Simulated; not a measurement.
Where the default PAW files enter, the runs use the earlier of the program's two default sets.

Crystal: Cs3Sb (Fm-3m, not sure to be the ambient phase, 4 atoms a cell, 49.4 Å³ an atom); both levels run on this one cell.

Complex bands along the normal of (111) by the program (plane waves, PAW, no spin-orbit coupling). r2SCAN gives a gap of 1.24 eV and a slowest mid-gap decay of 0.148 1/Å.

### Question
What does PBE give on the same cell, and what does that do to the current through 2 nm?

### Answer
Gap 0.72 eV, κ = 0.105 1/Å. The mid-gap transmission through 2 nm changes by exp(2 × 20 × (0.148 − 0.105)) = a factor of 5.6 against r2SCAN.

The program is a code for electronic structure.
